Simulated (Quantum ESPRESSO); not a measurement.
A self-consistent single point of a (111) slab of Na2Te (cut from a parent of space group no. 225; 6 atoms in the cell) with Quantum ESPRESSO.

Computed with LDA (PZ), GBRV 1.5 ultrasoft (LDA) pseudopotentials (plane waves; Quantum ESPRESSO 7.5).

```
Na2Te
1.0
    5.15322     0.00000     0.00000
    2.57661     4.46282     0.00000
    0.00000     0.00000    20.31140
Na Te
4 2
Direct
  0.00000   0.00000   0.34463
  0.66667   0.66667   0.44821
  0.33333   0.33333   0.55179
  0.00000   0.00000   0.65537
  0.33333   0.33333   0.39642
  0.66667   0.66667   0.60358
```

Reference input (self-consistent single point, DFT, LDA (PZ), plane waves, GBRV 1.5 ultrasoft (LDA) pseudopotentials): ecutwfc = 40 Ry; ecutrho = 200 Ry; occupations = smearing; smearing = fermi-dirac; degauss = 0.00147 Ry; potentials = {Na: na_lda_v1.5.uspp.F.UPF, Te: te_lda_v1.uspp.F.UPF}; K_POINTS = automatic 3 3 1 0 0 0; conv_thr = 1e-10 Ry; mixing_beta = 0.3. This run's input differs from it in these lines:

```diff
@@ -12,4 +12,4 @@
     ntyp = 2
-    ecutwfc = 40
-    ecutrho = 200
+    ecutwfc = 48
+    ecutrho = 240
     occupations = 'smearing'
```

Output, abridged:

```
     Self-consistent Calculation

     iteration #  1     ecut=    48.00 Ry     beta= 0.30

     Threshold (ethr) on eigenvalues was too large:
     Diagonalizing with lowered threshold

     negative rho (up, down):  3.914E-04 0.000E+00

     total energy              =    -433.93250281 Ry
     estimated scf accuracy    <       0.29155583 Ry

     iteration #  2     ecut=    48.00 Ry     beta= 0.30

     negative rho (up, down):  3.065E-04 0.000E+00

     total energy              =    -433.94162218 Ry
     estimated scf accuracy    <       0.04883409 Ry

     iteration #  3     ecut=    48.00 Ry     beta= 0.30

     negative rho (up, down):  2.769E-04 0.000E+00

     total energy              =    -433.94673734 Ry
     estimated scf accuracy    <       0.00709079 Ry

   [... 8 blocks of this kind left out ...]

     iteration # 12     ecut=    48.00 Ry     beta= 0.30

     negative rho (up, down):  4.690E-05 0.000E+00

     total energy              =    -433.94706559 Ry
     estimated scf accuracy    <          4.3E-10 Ry

     iteration # 13     ecut=    48.00 Ry     beta= 0.30

     negative rho (up, down):  4.031E-05 0.000E+00
     End of self-consistent calculation

     the Fermi energy is    -1.0569 ev

!    total energy              =    -433.94706561 Ry
     estimated scf accuracy    <          1.0E-10 Ry
     smearing contrib. (-TS)   =      -0.00000000 Ry
     internal energy E=F+TS    =    -433.94706561 Ry

     convergence has been achieved in  13 iterations

     negative rho (up, down):  4.031E-05 0.000E+00

     Forces acting on atoms (cartesian axes, Ry/au):

     atom    1 type  1   force =    -0.00000000   -0.00000000    0.01148489
     atom    2 type  1   force =    -0.00000000   -0.00000000    0.00145549
     atom    3 type  1   force =    -0.00000000    0.00000000   -0.00145549
     atom    4 type  1   force =     0.00000000    0.00000000   -0.01148489
     atom    5 type  2   force =     0.00000000    0.00000000   -0.00483379
   [... lines left out ...]
     Total force =     0.017742     Total SCF correction =     0.000031
   [... lines left out ...]

     negative rho (up, down):  4.031E-05 0.000E+00
          total   stress  (Ry/bohr**3)                   (kbar)     P=       -7.86
  -0.00006314  -0.00000000   0.00000000           -9.29       -0.00        0.00
  -0.00000000  -0.00006314   0.00000000           -0.00       -9.29        0.00
   0.00000000   0.00000000  -0.00003405            0.00        0.00       -5.01

   JOB DONE.
```

The run converged in 13 iterations. Against the reference run the free energy falls by 1.0 meV/atom, the largest force stays at 0.295 eV/Å and the gap on the mesh stays at 1.877 eV.

The starting cell comes from a database of computed structures (which also holds hypothetical and non-ambient phases and stackings), without a prior relaxation at this level. The slab is cut from that crystal, and its faces are unrelaxed. Its lattice was rescaled by up to half a per cent. Spin-orbit coupling is off. Spin polarisation is off, though cut faces can carry moments; a gap of a slab can lie between surface states.

Cost on one core of a shared machine: roughly 2 min.
